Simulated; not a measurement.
Take ZnGeP$_{2}$ in the chalcopyrite structure (space group I-42d, No. 122) as the base.

```
ZnGeP2
1.0
   -2.74995     2.74995     5.42237
    2.74995    -2.74995     5.42237
    2.74995     2.74995    -5.42237
Zn Ge P
2 2 4
Direct
  0.00000   0.00000   0.00000
  0.75000   0.25000   0.50000
  0.50000   0.50000   0.00000
  0.25000   0.75000   0.50000
  0.87500   0.87162   0.49662
  0.12838   0.62500   0.00338
  0.37500   0.37838   0.50338
  0.62162   0.12500   0.99662
```

Cartesian axes are those of the cell as printed.

The values are results of PBE (PAW; 420 eV plane waves; scalar-relativistic without spin-orbit coupling), not measurements.

Modification: the cell is stretched by 2.25 % along z with no lateral relaxation, atoms relaxed at fixed cell.

Question: Predict the stress tensor and what it implies for the stiffness.

Answer: Stress of the strained cell less that of the base (GPa, compression positive):
```
  -1.06    0.00    0.00
   0.00   -1.06    0.00
   0.00    0.00   -2.61
```

Then −Δσ_ii/ε with ε = 0.0225 gives secant stiffness values (nonlinear terms included at this strain): C33 ≈ 116 GPa, C13 ≈ 47 GPa and C23 ≈ 47 GPa.

Stability against distortions was not tested.
